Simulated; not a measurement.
Consider the following.

```
CELL_PARAMETERS angstrom
      4.29257     0.00000     0.00000
     -2.14629     3.71748     0.00000
      0.00000     0.00000     6.93453
ATOMIC_POSITIONS crystal
  Mg 0.33333 0.66667 0.99574
  Mg 0.66667 0.33333 0.49574
  Te 0.33333 0.66667 0.37426
  Te 0.66667 0.33333 0.87426
```

Calculation: PBEsol with spin-orbit coupling, rigid bands (plane waves, PAW). Condition of this run: hydrostatic pressure 10 GPa (the target of the relaxation). Cell: cell and atoms relaxed with PBEsol, then loaded as said. It is held in the wurtzite structure, though real MgTe takes the NiAs structure at this pressure.

Task: Predict the hole conductivity mass (n e² τ/σ) at 300 K, by direction if it differs.

Result: 1.40 (x), 1.40 (y), 0.47 (z) mₑ.

Task: Predict the electron conductivity mass (n e² τ/σ) at 300 K, by direction if it differs.

Result: 0.34 (x), 0.34 (y), 0.44 (z) mₑ.

Task: And the band gap?

Result: 2.63 eV at this level; semilocal functionals usually fall short of the measured gap.

Rigid bands, one relaxation time for all states, no polarons.
